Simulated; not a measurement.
## By hand: reaction energy

We look at the reaction energy. Reaction: MoS2 (P6₃/mmc) + 1/2 H2 (gas) → MoHS2 (P6₃mc). The sign is products less reactants.

MoHS2 (P6₃mc), 8 atoms in the cell; this is a structure built by hand that this text hasn't matched to a measured one; metallic (partly filled levels) with PBE; spin state with PBE: run without spin. Conventional cell: a = 3.191 Å, b = 3.191 Å, c = 12.656 Å, α = 90.00°, β = 90.00°, γ = 120.00°.

MoS2 (P6₃/mmc), 6 atoms in the cell; spin state with PBE: run without spin. Conventional cell: a = b = 3.149 Å, c = 12.090 Å, α = β = 90.00°, γ = 120.00°.

The program with PAW potentials; structures come from PBE+D3(BJ) relaxations, nuclei static, no net charge. The program runs with its default PAW set. Other levels take these structures. The lattices are those relaxed with PBE+D3(BJ), so at other levels the solids can be strained. A dispersion term (D3(BJ), or D4 for r2SCAN) was computed beside these levels and is taken off wherever the name lacks it. No Hubbard U is applied.

Total energies of the cells in eV, at zero smearing width. They compare only within one column; the weights balance every element.

```
cell            atoms  weight        r2SCAN
--------------  -----  ------  ------------
MoHS2 (P6₃mc)       8      +1  -13592.81372
MoS2 (P6₃/mmc)      6      −1  -13564.22462
H2 (gas)            2      −1     -31.88988
```

r2SCAN: (-13592.81372) − (-13564.22462) − (-31.88988) = 3.301 eV; dividing by 2 gives 1.65 eV.

What follows from the r2SCAN value: Per mole of the reaction as written, 1.650 eV × 96.485 = 159.2 kJ.
